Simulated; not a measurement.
Consider N vacancy in epsilon TaN, neutral cell. Method: PBE, PAW (plane waves to 420 eV).

Settings: 72 host sites, the relaxed PBE lattice, a 2×2×3 k-point mesh shifted by half a step along c, smearing 0.10 eV, spin-restricted, no image-charge correction. Energies are static. Spin-orbit coupling is left out. Forms of the defect that were not tried may lie lower.

Barriers: single points on a 4×4×4 k-point mesh shifted by half a step along c at the bands' geometries (they differ from the bands' own by up to 0.11 eV, and are uncertain by about as much).

Relaxed starting cell (atoms counted from 1):

```
CELL_PARAMETERS angstrom
     10.45455     0.00000     0.00000
     -5.22727     9.05390     0.00000
      0.00000     0.00000     8.76422
ATOMIC_POSITIONS crystal
  Ta 0.01079 0.99989 0.00067
  Ta 0.00121 0.99989 0.33246
  Ta 0.00122 0.99989 0.66888
  Ta 0.99759 0.50029 0.00066
  Ta 0.99794 0.50028 0.33399
  Ta 0.99794 0.50028 0.66734
  Ta 0.49304 0.99989 0.00067
  Ta 0.49722 0.99989 0.33347
  Ta 0.49722 0.99989 0.66786
  Ta 0.49719 0.49949 0.00067
  Ta 0.49754 0.49949 0.33399
  Ta 0.49754 0.49949 0.66734
  Ta 0.32980 0.16676 0.16769
  Ta 0.33230 0.16655 0.50068
  Ta 0.32979 0.16675 0.83366
  Ta 0.33137 0.66660 0.16701
  Ta 0.33144 0.66626 0.50067
  Ta 0.33137 0.66660 0.83433
  Ta 0.83110 0.16547 0.16685
  Ta 0.83141 0.16624 0.50067
  Ta 0.83110 0.16547 0.83449
  Ta 0.83243 0.66807 0.16730
  Ta 0.83126 0.66721 0.50066
  Ta 0.83243 0.66806 0.83403
  Ta 0.16425 0.33171 0.16730
  Ta 0.16393 0.33256 0.50067
  Ta 0.16425 0.33171 0.83403
  Ta 0.16293 0.83301 0.16769
  Ta 0.16564 0.83322 0.50067
  Ta 0.16293 0.83302 0.83366
  Ta 0.66465 0.33317 0.16701
  Ta 0.66506 0.33351 0.50067
  Ta 0.66465 0.33317 0.83433
  Ta 0.66552 0.83431 0.16685
  Ta 0.66506 0.83354 0.50067
  Ta 0.66552 0.83431 0.83449
  N  0.19730 0.99988 0.33790
  N  0.19730 0.99988 0.66345
  N  0.19346 0.49920 0.00067
  N  0.19385 0.49963 0.33369
  N  0.19385 0.49963 0.66764
  N  0.69177 0.99989 0.00067
  N  0.69343 0.99989 0.33375
  N  0.69343 0.99989 0.66759
  N  0.69414 0.50057 0.00067
  N  0.69411 0.50015 0.33369
  N  0.69411 0.50015 0.66764
  N  0.30052 0.30212 0.00067
  N  0.30127 0.30395 0.33497
  N  0.30126 0.30395 0.66637
  N  0.29775 0.80249 0.00067
  N  0.30223 0.80275 0.33445
  N  0.30223 0.80276 0.66689
  N  0.80184 0.30340 0.00067
  N  0.80235 0.30352 0.33335
  N  0.80235 0.30352 0.66798
  N  0.80630 0.80831 0.00067
  N  0.80293 0.80511 0.33364
  N  0.80293 0.80511 0.66770
  N  0.99787 0.19146 0.00067
  N  0.99770 0.19466 0.33364
  N  0.99770 0.19467 0.66770
  N  0.99829 0.69766 0.00067
  N  0.99721 0.69583 0.33497
  N  0.99720 0.69583 0.66636
  N  0.49515 0.19728 0.00067
  N  0.49936 0.19702 0.33445
  N  0.49935 0.19701 0.66690
  N  0.49833 0.69638 0.00067
  N  0.49872 0.69626 0.33335
  N  0.49872 0.69626 0.66798
```

End state 1 differs by these moves (Å; atoms that move under 0.08 Å are left out):

```json
[
 {"atom": "1", "element": "Ta", "Δx": "-0.11", "Δy": "-0.05", "Δz": "0.00"},
 {"atom": "4", "element": "Ta", "Δx": "-0.06", "Δy": "0.11", "Δz": "0.00"},
 {"atom": "57", "element": "N", "Δx": "-0.01", "Δy": "-0.08", "Δz": "0.00"},
 {"atom": "63", "element": "N", "Δx": "0.50", "Δy": "2.71", "Δz": "0.00"}
]
```

Q: Give the forward and backward barriers to end state 1 at the level PBE, PAW.

A: forward 3.82 eV, backward 3.82 eV; at the saddle point atom 63 has neighbours Ta at 1.88, Ta at 1.94, Ta at 2.29 Å. The saddle point's order was not checked.
